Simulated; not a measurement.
Take ZrO2 (space group Pca2_1, No. 29; a = 5.287 Å, b = 5.073 Å, c = 5.098 Å) as the base.

Calculations: r2SCAN (PAW, no SOC).

Perturbation: a hydrostatic pressure of 15 GPa.

Problem. What does the calculation give for the hole mass after the change?

Solution. The hole mass comes out as 1.1 mₑ along a, 2.1 mₑ along b, 2.8 mₑ along c (at Y).

Problem. What does the calculation give for the electron mass under this pressure?

Solution. The electron mass amounts to 2.2 mₑ along a, 1.2 mₑ along b, 0.71 mₑ along c (at Y).

The levels and masses belong to the bands next to the band gap. Load acts through the strain it causes; cell and atoms are relaxed under it. Effective masses come from finite differences of ±0.01 Å⁻¹. Whether these cells are dynamically stable was not tested. No other phases were tried under pressure. This is not the structure that ZrO2 has at room temperature and ambient pressure.
